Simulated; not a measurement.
HfB2: tensor shear ε_xz = +1.43 %

Start from HfB₂ (space group P6/mmm, No. 191; a = 3.146 Å, c = 3.486 Å; relaxed with 0.1 eV smearing). Axes: x lies along a and z along c of the hexagonal cell.

One thing is altered: tensor shear ε_xz = +1.43 % (engineering shear γ = 0.0286); the atoms relax in the strained cell.

All numbers come from an electronic-structure code, PBE, PAW, cutoff 420 eV, scalar-relativistic without spin-orbit coupling. k-mesh 21×21×17 (Γ-centred); smearing 0.1 eV (Fermi–Dirac).

```tsv
quantity	base	changed	shift
volume per atom	9.96 Å³	9.96 Å³	0.00 Å³
space group	P6/mmm (No. 191)	C2/m (No. 12)	–
shortest interatomic distance	1.816 Å	1.816 Å	0.000 Å
energy relative to the base (free energy F)	0 meV/atom	+6.6 meV/atom	+6.6 meV/atom
band gap	zero	zero	–
stress (xx, yy, zz, yz, xz, xy; compression positive)	–	(0.3, 0.1, 0.4, 0.0, -7.4, 0.0) GPa	–
```

Final structure:

```xyz
3
Lattice="3.1457 0.0000 0.0450 -1.5728 2.7242 -0.0225 0.0499 0.0000 3.4863" Properties=species:S:1:pos:R:3 pbc="T T T"
Hf     0.0000     0.0000     0.0000
B      1.5978     0.9082     1.7657
B      0.0249     1.8161     1.7432
```

Cost of the whole job for the changed cell (relaxation, final SCF and bands): roughly 2.8 core-minutes.

Stability against distortions was not tested. All final runs are without spin polarisation.
